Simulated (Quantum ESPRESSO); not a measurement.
Input and output of a self-consistent single point for a (111) slab of Yb (cut from a parent of space group no. 225; 2 atoms in the cell) (Quantum ESPRESSO).

Computed with PBE, SSSP 1.1.2 efficiency (PBE) pseudopotentials (plane waves; Quantum ESPRESSO).

```
Yb
1.0
    3.89432     0.00000     0.00000
   -1.94716     3.37258     0.00000
    0.00000     0.00000    17.17969
Yb
2
Direct
  0.00000   0.00000   0.40746
  0.66667   0.33333   0.59254
```

Reference input (self-consistent single point, DFT, PBE, plane waves, SSSP 1.1.2 efficiency (PBE) pseudopotentials): ecutwfc = 50 Ry; ecutrho = 400 Ry; occupations = smearing; smearing = fd; degauss = 0.0073499 Ry; potentials = {Yb: Yb.GGA-PBE-paw-v1.0.UPF}; K_POINTS = automatic 5 5 1 0 0 0; conv_thr = 1e-09 Ry; mixing_beta = 0.4. This run's input differs from it in these lines:

```diff
@@ -14,4 +14,4 @@
  ntyp = 1
- ecutwfc = 50
- ecutrho = 400
+ ecutwfc = 35
+ ecutrho = 280
  occupations = 'smearing'
```

Log, with long lists cut:

```
     Self-consistent Calculation

     iteration #  1     ecut=    35.00 Ry     beta= 0.40

     negative rho (up, down):  1.580E-04 0.000E+00

     total energy              =   -2021.60740502 Ry
     estimated scf accuracy    <       0.82737086 Ry

     iteration #  2     ecut=    35.00 Ry     beta= 0.40

     total energy              =   -2018.70056356 Ry
     estimated scf accuracy    <      24.30586251 Ry

     iteration #  3     ecut=    35.00 Ry     beta= 0.40

     total energy              =   -2022.27677245 Ry
     estimated scf accuracy    <       0.42528968 Ry

   [... 25 blocks of this kind left out ...]

     iteration # 29     ecut=    35.00 Ry     beta= 0.40

     negative rho (up, down):  3.986E-05 0.000E+00

     total energy              =   -2022.14094313 Ry
     estimated scf accuracy    <       0.00000003 Ry

     iteration # 30     ecut=    35.00 Ry     beta= 0.40

     negative rho (up, down):  3.933E-05 0.000E+00
     End of self-consistent calculation

     the Fermi energy is     1.8908 ev

!    total energy              =   -2022.14094313 Ry
     estimated scf accuracy    <          6.3E-10 Ry
     smearing contrib. (-TS)   =      -0.01353000 Ry
     internal energy E=F+TS    =   -2022.12741313 Ry

     convergence has been achieved in  30 iterations

     negative rho (up, down):  3.933E-05 0.000E+00

     Forces acting on atoms (cartesian axes, Ry/au):

     atom    1 type  1   force =     0.00000000    0.00000000    0.01462182
     atom    2 type  1   force =    -0.00000000   -0.00000000   -0.01462182

     Total force =     0.020678     Total SCF correction =     0.000345

     negative rho (up, down):  3.933E-05 0.000E+00
          total   stress  (Ry/bohr**3)                   (kbar)     P=      -10.17
  -0.00006819  -0.00000000   0.00000000          -10.03       -0.00        0.00
  -0.00000000  -0.00006819   0.00000000           -0.00      -10.03        0.00
   0.00000000   0.00000000  -0.00007101            0.00        0.00      -10.45

   JOB DONE.
```

The run converged in 30 iterations. Against the reference run the free energy rises by 18.2 meV/atom and the largest force hardly changes (0.381 to 0.376 eV/Å).

The starting cell has typed, rounded lattice constants, without a prior relaxation at this level. The slab is cut from that crystal, and its faces are unrelaxed. Its lattice was rescaled by up to half a per cent. Spin polarisation is off.

Cost on one core of a shared machine: roughly 5 min.
